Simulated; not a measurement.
Several settings converged on Pb (P6_3/mmc, 2 atoms in the cell)

```xyz
2
Lattice="3.4542 0.0000 0.0000 -1.7271 2.9915 0.0000 0.0000 0.0000 5.9674" Properties=species:S:1:pos:R:3 pbc="T T T"
Pb     0.0000     1.9943     1.4919
Pb     1.7271     0.9972     4.4756
```

Base method: LDA (PW92), default PAW files made with PBE (plane waves).

Base settings: basis.ecutwfc = 420 eV; kpoints.mp_grid.grid = 11 11 6; hamiltonian.xc = lda; hamiltonian.pseudopotentials = {kind: paw} (the program's default PAW files); scf.occupations.method = gaussian; scf.occupations.width = 0.1 eV.

The count of work is k-points × plane waves × bands × iterations; it is no time. Core times come from one kind of shared machine, to one figure; runs under 30 s give none.

**Zone-centre phonons against the cutoff**

In this ladder: phonons.method = dfpt.

The mesh stays at the base's, so the ladder's end is converged at best in this setting alone.

Frequencies are those of the unrelaxed cell, without the LO-TO term of polar crystals.

Only quantities that move along the ladder and can be compared are tabulated.

```tsv
basis.ecutwfc	highest zone-centre frequency (cm⁻¹)	core time / last (rough)
210 eV	76.6	–
250 eV	43.3	–
295 eV	59.3	–
355 eV	56.4	0.4
420 eV	56.5	0.5
505 eV	56.5	0.8
630 eV	56.5	1
```

Coarsest basis.ecutwfc that holds the highest zone-centre frequency within 5 cm⁻¹ of the last step, with all finer ones: 295 eV; the step before is off by 13 cm⁻¹.

**The force threshold of a relaxation**

On Pb (P-3m1, 2 atoms in the cell): one atom moved by 0.15 angstrom.

In this ladder: relax = atoms.

The mesh stays at the base's, so the ladder's end is converged at best in this setting alone.

Only quantities that move along the ladder and can be compared are tabulated.

```csv
relax.f_tol,free energy less the last step's (meV/atom),largest force left (eV/Å),relaxation steps
0.2 eV/Å,6.79,0.1818,2
0.1 eV/Å,1.85,0.0945,2
0.05 eV/Å,0.00,0.0039,3
0.03 eV/Å,0.00,0.0038,3
0.02 eV/Å,0.00,0.0038,4
0.01 eV/Å,0.00,0.0038,4
0.005 eV/Å,0.00,0.0038,4
0.002 eV/Å,0.00,0.0000,5
0.001 eV/Å,0.00,0.0000,5
```

Coarsest relax.f_tol that holds the free energy within 0.2 meV/atom of the last step, with all finer ones: 0.05 eV/Å; the step before is off by 1.9 meV/atom.

Coarsest relax.f_tol that holds the largest force left within 0.02 eV/Å of the last step, with all finer ones: 0.05 eV/Å; the step before is off by 0.094 eV/Å.

**The size of a vacancy's supercell**

On Pb (P6_3/mmc, 4 atoms in the cell), and larger cells.

Steps: 2 x 1 x 1 supercell, one Pb atom taken out, nothing relaxed; 2 x 2 x 1 supercell, one Pb atom taken out, nothing relaxed; and so on, with the mesh thinned in proportion.

Only quantities that move along the ladder and can be compared are tabulated.

| atoms | unrelaxed vacancy energy (eV) | count of work / last | core time / last (rough) |
|---|---|---|---|
| 4 | 0.922 | 0.18 | – |
| 8 | 0.767 | 0.15 | – |
| 16 | 0.804 | 0.30 | 0.2 |
| 24 | 0.736 | 1.6 | 1 |
| 36 | 0.653 | 1.0 | 1 |

Smallest size that holds the unrelaxed vacancy energy within 0.1 eV: not settled: the last two steps still differ by 0.083 eV, over half the tolerance, so the ladder does not show it.

On the base run: the starting cell comes from a database of computed structures (which also holds hypothetical and non-ambient phases and stackings), without a prior relaxation at this level. Its lattice was rescaled by up to half a per cent.

Keys are those of the program.
